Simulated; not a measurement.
A constructed model of the (0001) surface of hcp Ru, a layer of Cr in place of the second plane (bottom of the slab: a bare face, its two planes held)

Method: PBE (plane waves to 420 eV, PAW).

Set-up: 6 atoms, 10.6 Å thick at the start with caps and adatoms (thin: gaps and levels are the slab's own); mesh 16x16x1; 0.1 eV smearing; dipole correction on; 2 atoms held, the rest relaxed; start symmetry kept, larger cells not searched; spin-polarised, no spin-orbit, no U. The starting moment vanished. In PBE it is, or lies within 0.01 eV a 1x1 cell of, the lowest of the 2 structures of its composition computed so far; larger cells were not tried.

work function of the top face: 4.56 eV
energy released by relaxation: 0.17 eV
magnetic moment of the cell: 0.00 μB
cost: roughly 4 core-minutes
